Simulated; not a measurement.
A periodic model of amorphous Ga₁₅Sb₃₅: The frame is taken from the quench, at a set temperature of 300 K (mean kinetic temperature of the stretch 299 K), run with the CHGNet potential and a short-range wall. The volume is set by the preparation, not predicted. It is a model cell: composition and starting density were chosen by hand, and all elements were melted together. Levels lie close to the Fermi energy in this frame, and no moments were tried. The stretch lasted under a few ps.

```
Ga3Sb7
1.0
   11.38323     0.00000     0.00000
    0.00000    11.38323     0.00000
    0.00000     0.00000    11.38323
Ga Sb
15 35
Direct
  0.67764   0.33329   0.94665
  0.84081   0.44695   0.80820
  0.82241   0.81685   0.12224
  0.87162   0.84207   0.68155
  0.55481   0.36453   0.55993
  0.02198   0.27884   0.18399
  0.35706   0.09954   0.54660
  0.26129   0.74977   0.24504
  0.01518   0.66774   0.55863
  0.32740   0.06401   0.99173
  0.14672   0.42007   0.89433
  0.72008   0.05230   0.37936
  0.60065   0.08273   0.98848
  0.55667   0.38431   0.13063
  0.94060   0.18437   0.65934
  0.61930   0.74809   0.54688
  0.17537   0.34527   0.52684
  0.31094   0.90463   0.73719
  0.21663   0.83125   0.48151
  0.06433   0.97840   0.77510
  0.92892   0.20278   0.90568
  0.83002   0.46488   0.58288
  0.59754   0.69056   0.80202
  0.43715   0.93653   0.39769
  0.53858   0.09860   0.23422
  0.50026   0.17481   0.78743
  0.87415   0.67681   0.88816
  0.42690   0.83346   0.94673
  0.43364   0.57057   0.64029
  0.73056   0.06042   0.68041
  0.14066   0.65576   0.97218
  0.78879   0.81314   0.36686
  0.02044   0.87759   0.27264
  0.57176   0.83880   0.16804
  0.06056   0.99445   0.02355
  0.88452   0.23740   0.42237
  0.33947   0.51281   0.15329
  0.73109   0.53592   0.11825
  0.09972   0.07075   0.44764
  0.21662   0.10849   0.20568
  0.19478   0.65321   0.70842
  0.37291   0.27035   0.38988
  0.68695   0.44819   0.36482
  0.47891   0.58172   0.37816
  0.31400   0.30174   0.00801
  0.24854   0.23357   0.74092
  0.72910   0.89612   0.88627
  0.10486   0.54306   0.37475
  0.98412   0.52078   0.14030
  0.80570   0.16508   0.13750
```

Method: PBE-D3(BJ), scalar-relativistic without spin-orbit coupling (plane waves to 420 eV, PAW). Sampling: one k-point at (1/4, 1/4, 1/4); Fermi-Dirac width 0.05 eV; no spin polarisation. One k-point is coarse where levels lie close to the Fermi energy, as here: forces can move by some tenths of an eV/Å on a denser mesh.

Question: What static pressure (without the ions' kinetic part) does the frame have on this sampling and cutoff?

Answer: -1.25 GPa

Question: What forces act on the atoms?

Answer: 
```json
[
 {"atom": "Ga1", "Fx": "0.28", "Fy": "-0.32", "Fz": "-0.39"},
 {"atom": "Ga2", "Fx": "0.04", "Fy": "-0.40", "Fz": "0.96"},
 {"atom": "Ga3", "Fx": "0.07", "Fy": "-0.27", "Fz": "-0.77"},
 {"atom": "Ga4", "Fx": "0.58", "Fy": "-0.32", "Fz": "-0.61"},
 {"atom": "Ga5", "Fx": "-0.21", "Fy": "-0.34", "Fz": "0.26"},
 {"atom": "Ga6", "Fx": "0.13", "Fy": "-0.03", "Fz": "0.20"},
 {"atom": "Ga7", "Fx": "-0.26", "Fy": "-0.15", "Fz": "0.93"},
 {"atom": "Ga8", "Fx": "-0.03", "Fy": "-0.15", "Fz": "-0.36"},
 {"atom": "Ga9", "Fx": "-1.19", "Fy": "0.07", "Fz": "-0.10"},
 {"atom": "Ga10", "Fx": "0.01", "Fy": "-0.57", "Fz": "-0.43"},
 {"atom": "Ga11", "Fx": "-0.69", "Fy": "-0.15", "Fz": "-0.45"},
 {"atom": "Ga12", "Fx": "0.34", "Fy": "-0.33", "Fz": "0.59"},
 {"atom": "Ga13", "Fx": "0.10", "Fy": "-0.13", "Fz": "0.31"},
 {"atom": "Ga14", "Fx": "-1.04", "Fy": "-0.78", "Fz": "0.44"},
 {"atom": "Ga15", "Fx": "0.35", "Fy": "0.08", "Fz": "0.03"},
 {"atom": "Sb16", "Fx": "-0.42", "Fy": "0.35", "Fz": "0.21"},
 {"atom": "Sb17", "Fx": "-0.31", "Fy": "0.44", "Fz": "-0.66"},
 {"atom": "Sb18", "Fx": "-0.49", "Fy": "0.10", "Fz": "-1.18"},
 {"atom": "Sb19", "Fx": "-0.44", "Fy": "-0.11", "Fz": "0.35"},
 {"atom": "Sb20", "Fx": "0.14", "Fy": "0.04", "Fz": "-0.83"},
 {"atom": "Sb21", "Fx": "0.37", "Fy": "0.45", "Fz": "0.28"},
 {"atom": "Sb22", "Fx": "0.14", "Fy": "0.40", "Fz": "-0.40"},
 {"atom": "Sb23", "Fx": "0.07", "Fy": "-0.30", "Fz": "0.29"},
 {"atom": "Sb24", "Fx": "0.59", "Fy": "-0.88", "Fz": "0.21"},
 {"atom": "Sb25", "Fx": "-0.12", "Fy": "0.35", "Fz": "-0.70"},
 {"atom": "Sb26", "Fx": "0.38", "Fy": "0.51", "Fz": "-0.48"},
 {"atom": "Sb27", "Fx": "0.61", "Fy": "-0.45", "Fz": "0.12"},
 {"atom": "Sb28", "Fx": "0.18", "Fy": "-0.36", "Fz": "0.64"},
 {"atom": "Sb29", "Fx": "-0.41", "Fy": "-0.65", "Fz": "-0.19"},
 {"atom": "Sb30", "Fx": "-0.47", "Fy": "-0.46", "Fz": "-0.30"},
 {"atom": "Sb31", "Fx": "0.16", "Fy": "0.19", "Fz": "0.03"},
 {"atom": "Sb32", "Fx": "0.06", "Fy": "0.12", "Fz": "0.14"},
 {"atom": "Sb33", "Fx": "0.39", "Fy": "0.06", "Fz": "0.13"},
 {"atom": "Sb34", "Fx": "0.29", "Fy": "-0.11", "Fz": "0.37"},
 {"atom": "Sb35", "Fx": "-0.28", "Fy": "-0.13", "Fz": "0.06"},
 {"atom": "Sb36", "Fx": "0.15", "Fy": "0.33", "Fz": "-0.39"},
 {"atom": "Sb37", "Fx": "-0.14", "Fy": "0.06", "Fz": "0.19"},
 {"atom": "Sb38", "Fx": "0.72", "Fy": "1.24", "Fz": "0.05"},
 {"atom": "Sb39", "Fx": "-0.11", "Fy": "0.15", "Fz": "0.07"},
 {"atom": "Sb40", "Fx": "-0.18", "Fy": "0.62", "Fz": "0.82"},
 {"atom": "Sb41", "Fx": "0.33", "Fy": "-0.03", "Fz": "0.49"},
 {"atom": "Sb42", "Fx": "0.09", "Fy": "0.81", "Fz": "-0.60"},
 {"atom": "Sb43", "Fx": "0.36", "Fy": "-0.44", "Fz": "-0.73"},
 {"atom": "Sb44", "Fx": "-0.29", "Fy": "0.58", "Fz": "0.44"},
 {"atom": "Sb45", "Fx": "0.70", "Fy": "0.24", "Fz": "0.49"},
 {"atom": "Sb46", "Fx": "-0.31", "Fy": "-0.24", "Fz": "0.54"},
 {"atom": "Sb47", "Fx": "-0.19", "Fy": "1.09", "Fz": "0.23"},
 {"atom": "Sb48", "Fx": "0.20", "Fy": "0.02", "Fz": "-0.47"},
 {"atom": "Sb49", "Fx": "0.27", "Fy": "-0.28", "Fz": "0.45"},
 {"atom": "Sb50", "Fx": "-0.51", "Fy": "0.06", "Fz": "-0.28"}
]
```
(forces in eV/Å)
